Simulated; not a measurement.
A 54-atom cell of (Al,Ga)As started in the zinc blende structure, site fractions Al 0.926, Ga 0.074, short-range order +0.01 among the nearest mixed sites of the first mixed sublattice (0 is random, a negative value favours unlike neighbours), space group Cm at the end. The mixed sublattice has 27 sites.

The mixing enthalpy is taken against the end members in the zinc blende type, relaxed in the same cell and mesh.

Level of theory: PBE (plane waves to 420 eV, PAW). Scalar-relativistic, without spin–orbit coupling; PBE gaps are too small against experiment. Its k-point mesh 2×2×2 shifted by 0.5, 0.5, 0.5, Fermi–Dirac width 0.01 eV.

```csv
cell,energy at zero smearing (eV)
AlAs,-145654.634
GaAs,-233276.248
Al25Ga2As27,-152145.081
```

### Question
Work out the mixing enthalpy per mixed site and the interaction parameter Ω of a regular solution.

### Answer
With x = 2/27 of the second end member, ΔH = [-152145.081 − 25/27 × (-145654.634) − 2/27 × (-233276.248)] / 27 = 1.6 meV against the separate end members. Ω = ΔH / x(1 − x) = 23 meV.
